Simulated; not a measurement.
## AlAs (P6_3mc): band-edge transport data

```
CELL_PARAMETERS angstrom
      4.00362     0.00000     0.00000
     -2.00181     3.46724     0.00000
      0.00000     0.00000     6.57996
ATOMIC_POSITIONS crystal
  Al 0.33333 0.66667 0.00074
  Al 0.66667 0.33333 0.50074
  As 0.33333 0.66667 0.37526
  As 0.66667 0.33333 0.87526
```

All values below come from PBEsol, rigid bands (plane waves, PAW, scalar-relativistic). How the cell was made: cell and atoms relaxed with PBEsol.

```yaml
band_gap: 1.62 eV
electron conductivity mass (300 K, dilute): 0.36 (x), 0.36 (y), 0.23 (z) mₑ
effective density of states N_c (300 K): 5.7e19 cm⁻³
density_of_states_mass_electrons: 1.73 mₑ
Seebeck coefficient, n-type 1e19 cm⁻³, 300 K: -377 μV/K
best n-type power factor at 300 K for τ = 10 fs (best axis; densities from 1e16 to 1e21 cm⁻³ tried, whether or not they can be reached): 44 μW/(cm·K²) at 3e20 cm⁻³
```

Rigid bands; masses and Seebeck coefficients take one relaxation time τ for all states and one kind of carrier; polarons and phonon drag are left out. Spin-orbit coupling is left out.

AlAs (P6_3mc) is not the form stable at room temperature and pressure; it is a metastable, high-pressure, high- or low-temperature or hypothetical form.
